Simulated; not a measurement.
The program is run on the (001) slab of CoSi (cut from a parent of space group no. 198; 24 atoms in the cell), and the run fails. The aim is a self-consistent single point with DFT, PBE, plane waves, PAW files.

Cell that was meant: a = 4.3748 Å, b = 4.3748 Å, c = 21.8704 Å, α = 90.00°, β = 90.00°, γ = 90.00°.

Part of the input:

Input:
```yaml
    - [0.000000, 4.374792, 0.000000]
    - [0.000000, 0.000000, 21.870400]
  atoms:
    - { symbol: Co, position_ang: [0.854099, 0.645899, 0.270340] }
    - { symbol: Co, position_ang: [0.645899, 0.354100, 0.370550] }
    - { symbol: Co, position_ang: [0.354100, 0.854099, 0.328821] }
    - { symbol: Co, position_ang: [0.145899, 0.145899, 0.228611] }
    - { symbol: Co, position_ang: [0.854099, 0.645899, 0.470760] }
    - { symbol: Co, position_ang: [0.645899, 0.354100, 0.570971] }
    - { symbol: Co, position_ang: [0.354100, 0.854099, 0.529242] }
    - { symbol: Co, position_ang: [0.145899, 0.145899, 0.429032] }
    - { symbol: Co, position_ang: [0.854099, 0.645899, 0.671181] }
    - { symbol: Co, position_ang: [0.645899, 0.354100, 0.771391] }
    - { symbol: Co, position_ang: [0.354100, 0.854099, 0.729662] }
    - { symbol: Co, position_ang: [0.145899, 0.145899, 0.629452] }
    - { symbol: Si, position_ang: [0.156539, 0.343461, 0.330965] }
    - { symbol: Si, position_ang: [0.343461, 0.656538, 0.230755] }
    - { symbol: Si, position_ang: [0.656538, 0.156539, 0.268219] }
    - { symbol: Si, position_ang: [0.843460, 0.843460, 0.368429] }
    - { symbol: Si, position_ang: [0.156539, 0.343461, 0.531385] }
    - { symbol: Si, position_ang: [0.343461, 0.656538, 0.431175] }
    - { symbol: Si, position_ang: [0.656538, 0.156539, 0.468639] }
    - { symbol: Si, position_ang: [0.843460, 0.843460, 0.568827] }
    - { symbol: Si, position_ang: [0.156539, 0.343461, 0.731784] }
    - { symbol: Si, position_ang: [0.343461, 0.656538, 0.631573] }
    - { symbol: Si, position_ang: [0.656538, 0.156539, 0.669037] }
    - { symbol: Si, position_ang: [0.843460, 0.843460, 0.769248] }
kpoints:
  mp_grid: { grid: [7, 7, 1] }
hamiltonian:
```

The program printed (abridged):

```
WARN basis.ecutwfc = 420 eV, the default
WARN dft: RAYON_NUM_THREADS=1 ignored (pool sized by the plan → 1); use --threads N
Pseudopotentials: kind: paw
Pseudopotential: Co, paw, valence charge 17
Pseudopotential: Si, paw, valence charge 4
Error: SCF: the overlap matrix is not positive definite, so this SCF or pass stopped before solving anything: energies and bands computed with it would not be physical. With PAW pseudopotential files every eigenvalue of that matrix must be above 0; at 25 of 25 k-points the lowest is not, and the worst, at k-point 0 (counted from zero), is -3.0e0 (as computed, with no allowance for rounding). The cause is the files, the structure or the cutoff, not the eigensolver. Where the projector spheres of two atoms overlap (a projector without an augmentation charge has none), move the closest atoms apart or use files with smaller projector spheres; norm-conserving files [...]
```

Task: Read the log: what does the program object to, and what is the fix?

Result: The fault is this: fractional positions typed under position_ang; here the program stops on it instead of giving results. To fix it, make label and numbers agree, by changing either. The program stopped before any SCF iteration.

On the sound input: the starting cell comes from a database of computed structures (which also holds hypothetical and non-ambient phases and stackings), without a prior relaxation at this level. The slab is cut from that crystal, and its faces are unrelaxed. Its lattice was rescaled in the plane by a random factor within 2.5 % of one. Spin polarisation is off. Forces in this geometry exceed 1 eV/Å.
